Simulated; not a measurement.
An unnamed-code run: a single point on diamond (carbon, Fd-3m), its geometry relaxed with PBEsol; PBEsol in the unnamed code (plane waves to 420 eV, PAW, with spin-orbit coupling).

Input:

Unnamed-code input:
```yaml
crystal:
  lattice:
    - [0, 1.7768984059, 1.7768984059]
    - [1.7768984059, 0, 1.7768984059]
    - [1.7768984059, 1.7768984059, 0]
  atoms:
    - { symbol: C, position: [0.5, 0.5, 0.5], spin: 0 }
    - { symbol: C, position: [0.75, 0.75, 0.75], spin: 0 }
basis: { ecutwfc: 420, ecutrho_ratio: 4, xc_grid: 2, fft_grid_basis: typed }
kpoints: { mp_grid: { grid: [16, 16, 16] } }
hamiltonian:
  xc: pbesol
  dispersion: none
  pseudopotentials: { kind: paw }
magnetization: { noncollinear: true, spin_orbit: true }
scf: { occupations: { method: fermi_dirac, width: 0.05 }, convergence: { dr2_threshold: 0.0000000002 } }
output: { forces: true, stress: true }
checkpoint: { write: state.ck, write_every: 1000 }
```

Output:

```
WARN dft: RAYON_NUM_THREADS=2 ignored (pool sized by the plan → 2); use --threads N
Pseudopotentials: kind: paw_fr
Pseudopotential: C, paw_fr, valence charge 4
Functional definition: PBEsol
non-collinear run that drives no moment, with spin-orbit …
Crystal: 2 atoms, lattice volume = 11.221 Å³
Basis set: ecut = 420 eV, 229 PW (Γ), exchange–correlation on 36×36×36 points (8 copies of the dense FFT grid, shifted against one another)
Bands: 16, of which v1, the nominal top of the filled ones, is band 8 counted from 1 (7 counted from 0)
Symmetry: 48 space group operations + 48 with time reversal
Magnetic group: BNS 227.129 (UNI 1631), of the structure as read, at distance tolerance 2.2e-5 Å
k-points: 145 of 4096
Projection manifold: j_resolved (fully-relativistic pseudo-atomic orbitals)
PAW frozen core: C, regenerated for the run's functional, and the local potential with it
Initial density: superposition of atomic densities (chi_scale 0.1, normalization cell)
Initial wavefunctions: pseudopotential atomic-orbital guess
Eigensolver: davidson
Functional: x = pbesol(κ = 0.804, μ = 0.12345679012345678), c = pbesol(β = 0.046)
SCF iter   1: F=—  HF=-493.865912 eV  |F-HF|=—  |Δ(HF+E_count)|=         —  Δρ=1.40e-1  dr2=1.55e0  dr2_m=0.00e0 (ungated)  ethr=3.10e-3  |M|=0.00e0 ∫|m|=0.00e0 μB  |m|>n=0.0e0 m-floor=0.0e0 τ_xc=0.0e0  β_m=0.30  ⟨swp⟩=5.4  Hψ=6698  notcnv=0
all-band conjugate gradients solve this SCF's bands
preconditioner: auto → none
SCF iter   2: F=—  HF=-493.512383 eV  |F-HF|=—  |Δ(HF+E_count)|=   3.54e-1  Δρ=8.84e-2  dr2=5.91e-1  dr2_m=0.00e0 (ungated)  ethr=3.10e-3  |M|=0.00e0 ∫|m|=0.00e0 μB  |m|>n=0.0e0 m-floor=0.0e0 τ_xc=0.0e0  β_m=0.54  ⟨swp⟩=3.0  Hψ=2588  notcnv=0  defer=420
SCF iter   3: F=—  HF=-493.336012 eV  |F-HF|=—  |Δ(HF+E_count)|=   1.76e-1  Δρ=6.97e-3  dr2=1.58e-3  dr2_m=0.00e0 (ungated)  ethr=3.10e-3  |M|=0.00e0 ∫|m|=0.00e0 μB  |m|>n=0.0e0 m-floor=0.0e0 τ_xc=0.0e0  β_m=0.72  ⟨swp⟩=2.0  Hψ=1928  notcnv=0  defer=422
SCF iter   4: F=—  HF=-493.336883 eV  |F-HF|=—  |Δ(HF+E_count)|=   8.71e-4  Δρ=6.17e-4  dr2=1.24e-5  dr2_m=0.00e0 (ungated)  ethr=1.97e-5  |M|=0.00e0 ∫|m|=0.00e0 μB  |m|>n=0.0e0 m-floor=0.0e0 τ_xc=0.0e0  β_m=0.85  ⟨swp⟩=2.3  Hψ=1541  notcnv=0  defer=424
SCF iter   5: F=—  HF=-493.336900 eV  |F-HF|=—  |Δ(HF+E_count)|=   1.73e-5  Δρ=3.51e-5  dr2=3.00e-8  dr2_m=0.00e0 (ungated)  ethr=1.54e-7  |M|=0.00e0 ∫|m|=0.00e0 μB  |m|>n=0.0e0 m-floor=0.0e0 τ_xc=0.0e0  β_m=0.92  ⟨swp⟩=2.1  Hψ=1540  notcnv=0  defer=424
SCF iter   6: F=—  HF=-493.336901 eV  |F-HF|=—  |Δ(HF+E_count)|=   2.76e-7  Δρ=1.06e-6  dr2=4.60e-11  dr2_m=0.00e0 (ungated)  ethr=2.50e-12  |M|=0.00e0 ∫|m|=0.00e0 μB  |m|>n=0.0e0 m-floor=0.0e0 τ_xc=0.0e0  β_m=0.95  ⟨swp⟩=3.1  Hψ=4127  notcnv=0
SCF iter   7: F=-493.336901 eV  HF=-493.336901 eV  |F-HF|=3.41e-13  |Δ(HF+E_count)|=  4.79e-11  Δρ=5.68e-8  dr2=1.39e-13  dr2_m=0.00e0 (ungated)  ethr=1.00e-12  |M|=0.00e0 ∫|m|=0.00e0 μB  |m|>n=0.0e0 m-floor=0.0e0 τ_xc=0.0e0  ⟨swp⟩=1.9  Hψ=3141  notcnv=0
SCF 1 converged in 7 iterations: F = -493.336901 eV  dr2 = 1.39e-13
SCF converged after 7 iterations
Magnetization: |M| = 0.0000 μB,  M = (+0.0000, +0.0000, +0.0000) μB
Absolute magnetization: 0.0000 μB (∫|m|)
  site 0: m = (+0.0000, +0.0000, +0.0000) μB, |m| = 0.0000 μB
  site 1: m = (+0.0000, +0.0000, +0.0000) μB, |m| = 0.0000 μB
Free energy (F): -493.336901 eV
Harris-Foulkes:  -493.336901 eV  (|F-HF|=3.41e-13)
Internal energy: -493.336901 eV  (E = F + TS)
E sigma→0 (E₀):  -493.336901 eV
Fermi energy:    15.486513 eV
--- Per-component energies (eV) ---
  E_band       = 35.320444
  E_kinetic    = 184.676192
  E_local      = -120.849935  (includes V_loc(G=0)·N_el)
  E_nonlocal   = 53.512947
  E_hartree    = 26.157909
  E_xc         = -96.919129
  E_vxc        = -120.694569  (∫ρ·V_xc dr)
  E_paw        = -190.728451  (= ΣΔE_a)
  E_vpaw       = -13.640024  (= ΣTr[D̂ρ^β])
  E_aug_tail   = 0.000017  (compensation charges beyond the density's cutoff)
  E_ewald      = -349.228664
  E_core_change = 0.042214  (= ΣΔE_core)
  E_smearing   = -0.000000  (= −TS)
  E_closure    = -0.000000  (closes the sum)
  Σ components = -493.336901   (vs F -493.336901, Δ=0.00e0)
  [band-id]    e_kinetic+e_local+e_nonlocal+2·e_hartree+e_vxc+e_vpaw+e_augmentation_tail = 35.320445   (vs E_band 35.320444, Δ=5.51e-7)
--- Forces (eV/Å), atoms counted from 1 ---
  atom   1  C      0.00000000     0.00000000     0.00000000
  atom   2  C      0.00000000    -0.00000000     0.00000000
  max |Σ_I F_I| component: 1.76e-16 eV/Å
--- Stress (GPa, compression-positive) ---
        0.002240       0.000000       0.000000
       -0.000000       0.002240       0.000000
        0.000000       0.000000       0.002240
  P = ⅓ Tr σ = 0.0022 GPa (0.022 kbar)
  The stress holds the Pulay correction. Without it, at fixed plane waves, as pw.x and ABINIT print it: P = -1.0357 GPa
  The stress includes an estimate of the error left by incomplete SCF convergence (largest component 0.0000 GPa).
--- Band table ---
  band table: none
```

Single points use the geometry relaxed with PBEsol. Relaxations started from symmetric cells, and stability against distortions was not tested. The cell is diamond, made from diamond-structure Sn by replacing every Sn with C.
